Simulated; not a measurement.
The reference is Ag in the fcc (Cu type) structure (space group Fm-3m, No. 225; a = 4.148 Å; relaxed with 0.1 eV smearing). Axes: x, y, z lie along the cube axes.

Method: PBE, PAW, cutoff 420 eV, no spin-orbit coupling.

Before the change:

The pressure is 0.0 GPa. The shortest interatomic distance is 293.3 pm.

One thing is altered: uniaxial strain ε_zz = −2.00 %, all other strain components held at zero, atoms relaxed at fixed cell.

Q: How does this affect the energy relative to the base?

A: The energy goes up by 2.5 meV/atom.

Q: Estimate the effect on the pressure.

A: The pressure (mean of the normal stresses, compression positive) goes from zero to 2.0 GPa.

Q: What happens to the shortest interatomic distance?

A: The shortest interatomic distance drops by 2.9 pm (293.3 pm → 290.4 pm).

Whether these cells are dynamically stable was not tested.
